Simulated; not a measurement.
Structures of equal composition on the (0001) surface of hcp Ti: a pseudomorphic layer of Ag in the host's stacking; a pseudomorphic layer of Ag in the other hollow. The slabs share one bottom face, and each structure is named by its start. These are constructed structures in small cells; real faces may alloy, dewet or reconstruct in larger ones, and not all known structures of the face are among them. Slabs of six Ti layers under one Ag layer, Fermi-Dirac smearing of 0.1 eV. Bottom of the slabs: a bare face, its two planes held. Relaxed from the named starts with such symmetry as they have, on meshes of like density; energies extrapolated to zero smearing; no spin-orbit coupling, no U. Spin-polarised runs, if any, are marked in brackets, and their order is one that fits the cell; the others ran without spin.

Calculation: PBE (plane waves to 420 eV, PAW).

### Question
Rank these by energy per 1x1 cell (lowest first), as PBE gives it.

### Answer
a pseudomorphic layer of Ag in the host's stacking (0.000 eV), a pseudomorphic layer of Ag in the other hollow (0.024 eV)
